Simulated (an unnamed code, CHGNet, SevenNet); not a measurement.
Equilibrium lattice constant a (hexagonal axes) of ZnSnO₃ (R3c, No. 161, 10 atoms in the primitive rhombohedral cell; start mp-13334) at several levels of theory

No measured value is used here.

```csv
level (code),value (Å)
CHGNet 0.3.0,5.353
SevenNet-0,5.349
SevenNet-l3i5,5.345
LDA (unnamed code),___
PBE (unnamed code),5.342
PBEsol (unnamed code),___
```

Q: Fill in the missing entries.

A: 
- LDA (unnamed code), value (Å): 5.224
- PBEsol (unnamed code), value (Å): 5.278

All values are for the R3c structure, which can be a saddle point above a distorted one. The unnamed code's density-functional and Hartree–Fock values are scalar-relativistic unless marked +SOC, with PAW data made under PBE.

Machine-learned potentials (CHGNet 0.3.0, SevenNet-0, SevenNet-l3i5) are trained on DFT data: a solid inside that data is no test of them.

A start named mp-… is a Materials Project structure, which need not be a measured phase.
